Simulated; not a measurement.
Take ZrN in the rock salt structure (space group Fm-3m, No. 225; relaxed with 0.1 eV smearing) as the base.

```
CELL_PARAMETERS angstrom
      0.00000     2.29340     2.29340
      2.29340     0.00000     2.29340
      2.29340     2.29340     0.00000
ATOMIC_POSITIONS crystal
  N  0.00000 0.00000 0.00000
  Zr 0.50000 0.50000 0.50000
```

Cartesian axes are those of the cell as printed.

All numbers come from r2SCAN (PAW, no spin-orbit coupling), earlier PAW set.

Before the change:

| Quantity | Value |
|---|---|
| Pressure | 0.0 GPa |

Modification: the cell is compressed by 1.83 % along x with no lateral relaxation; the atoms relax in the strained cell.

Q: What happens to the pressure?

A: The pressure (mean of the normal stresses, compression positive) goes from zero to 5.2 GPa.

No phonon test of stability was made. All final runs are without spin polarisation. An odd electron count without spin: ZrN.
